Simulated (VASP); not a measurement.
**CaO: transverse stress against strain**

CaO (rock salt, Fm-3m, 13.618 Å³/atom and stress up to 0.09 GPa in the relaxed cell, cube axes along x, y and z) under a strain ε along a cube axis (axis z), the other axes held. PBEsol in VASP (plane waves, PAW), 600 eV, 12×12×12 Γ-centred mesh, Gaussian smearing 0.05 eV; ions are relaxed, or left where forces stay under 0.02 eV/Å, within the symmetry of each cell. Stress is positive for a compressed cell.

Here s stands for strain and y for stress xx.

```
strain (%)  stress xx (GPa)
----------  ---------------
-3.00                     ?
-1.50                  0.82
-1.00                  0.51
-0.50                  0.21
0.00                  -0.09
0.50                  -0.38
1.00                  -0.66
1.50                  -0.94
```

Question: Using a straight line, estimate the missing y at s = -3.00 from the other rows, showing the fit.

Answer: Means: s 0, y -0.076. About the means, the sum of products is -4.1050 and the sum of squares of s is 7.0000; the slope is their ratio. Least squares gives y = -0.076 - 0.5864·s. Residuals (row less fit): 0.016, 0.000, -0.007, -0.014, -0.011, 0.002, 0.016; standard error 0.013 (degrees of freedom: 5). The slope gives the elastic constant C12 = 58.6 ± 0.5 GPa (± standard error of the fit, which holds the terms cut off). At the withheld row, y = -0.076 - 0.5864 × (-3.0) = 1.683 GPa. The calculation gives 1.78 GPa, 0.097 GPa above the prediction (3.6 % of the range of y in the table). The row lies outside the fitted rows, so this is an extrapolation. From the scatter of the fitted rows alone, a prediction at this place has a standard error of 0.021 GPa, so the miss is 4.6 times that.

A polynomial of degree 2 through the 12 other runs of the series gives 1.78 there, so most of the miss is curvature that the fit leaves out. Rows are the converged runs of the series near zero and its far end, less any whose ions stayed unrelaxed beside relaxed ones; series whose fitted rows scatter by over a few per cent of the range, as at a crossing or softening among them, aren't shown in this form. Most that stay on the fit to the last digits aren't either.
